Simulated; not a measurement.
## Worked example: self-consistent single point of FeAs₂ (P1, 6 atoms in the cell) in the unnamed code

Level of theory: LDA (PW92), default PAW files made with PBE (plane waves; the unnamed code).

Input:

Unnamed-code input:
```yaml
crystal:
  lattice:
    - [5.246100, 0.000000, 0.000000]
    - [0.000000, 5.960220, 0.000000]
    - [0.000000, 0.000000, 2.873880]
  atoms:
    - { symbol: Fe, position: [0.004789, -0.004795, 0.002855] }
    - { symbol: Fe, position: [0.484005, 0.499740, 0.497243] }
    - { symbol: As, position: [0.186257, 0.362821, -0.016444] }
    - { symbol: As, position: [0.826840, 0.639876, 0.004105] }
    - { symbol: As, position: [0.674414, 0.146299, 0.493326] }
    - { symbol: As, position: [0.323695, 0.856058, 0.518916] }
basis:
  ecutwfc: 420.0
kpoints:
  mp_grid: { grid: [3, 3, 5] }
hamiltonian:
  xc: lda
  pseudopotentials: { kind: paw }
scf:
  occupations: { method: fermi_dirac, width: 0.01 }
output:
  forces: true
  eigenvalues: true
  stress: true
```

Output (repeated stretches shortened):

```
WARN dft: RAYON_NUM_THREADS=1 ignored (pool sized by the plan → 1); use --threads N
Pseudopotentials: kind: paw
Pseudopotential: Fe, paw, valence charge 16
Pseudopotential: As, paw, valence charge 15
Crystal: 6 atoms, lattice volume = 89.860 Å³
Basis set: ecut = 420 eV, 1731 PW (Γ)
Bands: 56, of which v1, the nominal top of the filled ones, is band 46 counted from 1 (45 counted from 0)
Symmetry: 1 space group operations
Space group: P1 (ITA 1), of the structure as read, at distance tolerance 4.5e-5 Å
k-points: 23 of 45 (time reversal used)
PAW frozen core: Fe, regenerated for the run's functional, and the local potential with it
PAW frozen core: As, regenerated for the run's functional, and the local potential with it
Initial density: superposition of atomic densities (neutral atoms: chi_scale 0, normalization atom), corrected by the library's trained network
Initial wavefunctions: pseudopotential atomic-orbital guess
Eigensolver: davidson
Functional: x = slater, c = lda
SCF iter   1: F=—  HF=-27936.746942 eV  |F-HF|=—  |Δ(HF+E_count)|=         —  Δρ=1.07e-2  dr2=5.59e-2  ethr=1.77e-3  ⟨swp⟩=6.0  Hψ=4390  notcnv=0  defer=1
all-band conjugate gradients solve this SCF's bands
preconditioner: auto → Resta (q_TF=auto, 2.739 Å⁻¹)
SCF iter   2: F=—  HF=-27936.738400 eV  |F-HF|=—  |Δ(HF+E_count)|=   8.54e-3  Δρ=4.74e-3  dr2=1.24e-2  ethr=6.08e-5  ⟨swp⟩=2.0  Hψ=1683  notcnv=0  defer=42
SCF iter   3: F=—  HF=-27936.735400 eV  |F-HF|=—  |Δ(HF+E_count)|=   3.00e-3  Δρ=9.39e-4  dr2=6.99e-4  ethr=1.34e-5  ⟨swp⟩=2.3  Hψ=1823  notcnv=0  defer=42
SCF iter   4: F=—  HF=-27936.735079 eV  |F-HF|=—  |Δ(HF+E_count)|=   3.22e-4  Δρ=3.01e-4  dr2=9.09e-5  ethr=7.60e-7  ⟨swp⟩=2.0  Hψ=1893  notcnv=0  defer=42
SCF iter   5: F=—  HF=-27936.735027 eV  |F-HF|=—  |Δ(HF+E_count)|=   5.13e-5  Δρ=1.18e-4  dr2=1.29e-5  ethr=9.88e-8  ⟨swp⟩=2.0  Hψ=2122  notcnv=0  defer=42
SCF iter   6: F=—  HF=-27936.735024 eV  |F-HF|=—  |Δ(HF+E_count)|=   2.67e-6  Δρ=2.89e-5  dr2=4.35e-7  ethr=1.40e-8  ⟨swp⟩=2.8  Hψ=2136  notcnv=0  defer=42
SCF iter   7: F=—  HF=-27936.735025 eV  |F-HF|=—  |Δ(HF+E_count)|=   3.75e-8  Δρ=1.66e-5  dr2=1.53e-7  ethr=1.09e-10  ⟨swp⟩=8.4  Hψ=5546  notcnv=0
SCF iter   8: F=-27936.735025 eV  HF=-27936.735025 eV  |F-HF|=6.99e-9  |Δ(HF+E_count)|=   2.10e-8  Δρ=4.67e-6  dr2=8.71e-9  ethr=1.09e-10  ⟨swp⟩=4.4  Hψ=4757  notcnv=0
SCF 1 converged in 8 iterations: F = -27936.735025 eV  dr2 = 8.71e-9
SCF converged after 8 iterations
Free energy (F): -27936.735025 eV
Harris-Foulkes:  -27936.735025 eV  (|F-HF|=6.99e-9)
Internal energy: -27936.735025 eV  (E = F + TS)
E sigma→0 (E₀):  -27936.735025 eV
Fermi energy:    14.721761 eV
--- Per-component energies (eV) ---
  E_band       = -1200.627906
  E_kinetic    = 1133.798417
  E_local      = -10477.837033  (includes V_loc(G=0)·N_el)
  E_nonlocal   = -2220.920672
  E_hartree    = 5342.326009
  E_xc         = -557.177364
  E_vxc        = -630.821693  (∫ρ·V_xc dr)
  E_paw        = -9625.668079  (= ΣΔE_a)
  E_vpaw       = 310.506376  (= ΣTr[D̂ρ^β])
  E_aug_tail   = 0.001622  (compensation charges beyond the density's cutoff)
  E_ewald      = -11540.361917
  E_core_change = 9.103992  (= ΣΔE_core)
  E_smearing   = -0.000000  (= −TS)
  E_closure    = -0.000000  (closes the sum)
  Σ components = -27936.735025   (vs F -27936.735025, Δ=0.00e0)
--- Forces (eV/Å), atoms counted from 1 ---
  atom   1  Fe    -0.48617037     0.61916508    -0.02172103
  atom   2  Fe     1.66189323     0.30016548    -0.06189386
  atom   3  As    -0.84947258    -0.62183246     0.30911213
  atom   4  As    -0.51404746    -0.10897495    -0.04823801
  atom   5  As     0.52381054    -0.70481922     0.08715411
  atom   6  As    -0.33600391     0.51630079    -0.26441251
  max |Σ_I F_I| component: 9.45e-6 eV/Å
--- Stress (GPa, compression-positive) ---
       -5.750465       0.079141      -0.637044
        0.079143      -7.023861      -0.039671
       -0.637044      -0.039671      -5.205398
  P = ⅓ Tr σ = -5.9932 GPa (-59.932 kbar)
  The stress holds the Pulay correction. Without it, at fixed plane waves, as pw.x and ABINIT print it: P = -6.0752 GPa
--- Band table (eV; the first three rows and the last of 23) ---
  k-point 0: bands = ["-71.1390", "-71.0427", "-37.7814", "-37.7115", "-37.6743", "-37.6106", "-37.3865", "-37.2794", "-21.0482", "-21.0276", "-21.0006", "-20.9834", "-20.9506", "-20.9426", "-20.9356", "-20.9199", "-20.9080", "-20.9066", "-20.8957", [...]
  k-point 1: bands = ["-71.1372", "-71.0410", "-37.8026", "-37.7098", "-37.6949", "-37.6091", "-37.3846", "-37.2775", "-21.0321", "-21.0122", "-21.0064", "-20.9893", "-20.9482", "-20.9382", "-20.9251", "-20.9212", "-20.9131", "-20.9068", "-20.9006", [...]
  k-point 2: bands = ["-71.1344", "-71.0383", "-37.8373", "-37.7286", "-37.7064", "-37.6060", "-37.3813", "-37.2744", "-21.0160", "-21.0076", "-20.9987", "-20.9887", "-20.9571", "-20.9338", "-20.9232", "-20.9214", "-20.9100", "-20.9041", "-20.8999", [...]
  k-point 22: bands = ["-71.1372", "-71.0410", "-37.8026", "-37.7098", "-37.6949", "-37.6091", "-37.3846", "-37.2775", "-21.0320", "-21.0122", "-21.0062", "-20.9893", "-20.9482", "-20.9386", "-20.9248", "-20.9215", "-20.9134", "-20.9076", [...]
```

The run converged in 8 iterations.

The starting cell comes from a database of computed structures (which also holds hypothetical and non-ambient phases and stackings), without a prior relaxation at this level. Its atoms were displaced at random from the sites of space group no. 58. With a pressure of about -6 GPa the cell is away from its equilibrium volume at this level. Forces in this geometry exceed 1 eV/Å. The unnamed code's pressure includes its estimate of the finite-basis (Pulay) stress. Another mesh or the band path of this cell gives a smaller gap, so this value is not converged in the mesh.
